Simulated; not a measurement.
Starting structure for Sc on the 1x1 (0001) surface of hexagonal WC (cut with top plane W), one in a 2x2 cell, started at the site 'hollow W-W-W'.

Host crystal: hexagonal WC, a metal or without a clear band gap (PBE).

```yaml
crystal:
  lattice:
    - [5.84411, 0.00000, 0.00000]
    - [-2.92206, 5.06115, 0.00000]
    - [0.00000, 0.00000, 28.00000]
  atoms:
    - { symbol: W, position: [0.00000, 0.00000, 0.34912] }
    - { symbol: W, position: [0.00000, 0.50000, 0.34912] }
    - { symbol: W, position: [0.50000, 0.00000, 0.34912] }
    - { symbol: W, position: [0.50000, 0.50000, 0.34912] }
    - { symbol: C, position: [0.33333, 0.16667, 0.39763] }
    - { symbol: C, position: [0.33333, 0.66667, 0.39763] }
    - { symbol: C, position: [0.83333, 0.16667, 0.39763] }
    - { symbol: C, position: [0.83333, 0.66667, 0.39763] }
    - { symbol: W, position: [0.00000, 0.00000, 0.44911] }
    - { symbol: W, position: [0.00000, 0.50000, 0.44911] }
    - { symbol: W, position: [0.50000, 0.00000, 0.44911] }
    - { symbol: W, position: [0.50000, 0.50000, 0.44911] }
    - { symbol: C, position: [0.33333, 0.16667, 0.50000] }
    - { symbol: C, position: [0.33333, 0.66667, 0.50000] }
    - { symbol: C, position: [0.83333, 0.16667, 0.50000] }
    - { symbol: C, position: [0.83333, 0.66667, 0.50000] }
    - { symbol: W, position: [0.00000, 0.00000, 0.55089] }
    - { symbol: W, position: [0.00000, 0.50000, 0.55089] }
    - { symbol: W, position: [0.50000, 0.00000, 0.55089] }
    - { symbol: W, position: [0.50000, 0.50000, 0.55089] }
    - { symbol: C, position: [0.33333, 0.16667, 0.60237] }
    - { symbol: C, position: [0.33333, 0.66667, 0.60237] }
    - { symbol: C, position: [0.83333, 0.16667, 0.60237] }
    - { symbol: C, position: [0.83333, 0.66667, 0.60237] }
    - { symbol: W, position: [0.00000, 0.00000, 0.65088] }
    - { symbol: W, position: [0.00000, 0.50000, 0.65088] }
    - { symbol: W, position: [0.50000, 0.00000, 0.65088] }
    - { symbol: W, position: [0.50000, 0.50000, 0.65088] }
    - { symbol: Sc, position: [0.16667, 0.33333, 0.75660] }
```

All values below come from PBE (plane waves to 420 eV, PAW).

Set-up: 29 atoms, 8.4 Å thick at the start under the adsorbate (thin: gaps and levels are the slab's own); mesh 6x6x1; 0.1 eV smearing; dipole correction on; 12 atoms held, the rest relaxed; start symmetry kept, larger cells not searched; no spin, no spin-orbit, no U, no dispersion correction. Held atoms (counted from 1): 1, 2, 3, 4, 5, 6, 7, 8, 9, 10, 11, 12.

**Question.** Which atoms move most when this structure relaxes, how far, and what energy is gained?

**Answer.** the energy falls by 1.35 eV. At the end it is bonded to 3 W. In PBE it is, or lies within 0.03 eV of, the lowest of the starts that converged. Moves over a fifth of the largest (Å, atoms counted from 1):

```
atom    Δx    Δy     Δz
----  ----  ----  -----
Sc29  0.00  0.00  -0.76
```

Path of the relaxation:

```tsv
step	E − E_final (eV)	largest force component (eV/Å)
1	1.352	2.314
2	0.830	2.311
3	0.391	1.851
4	0.106	0.876
5	0.009	0.260
6	0.000	0.034
7	0.000	0.007
```
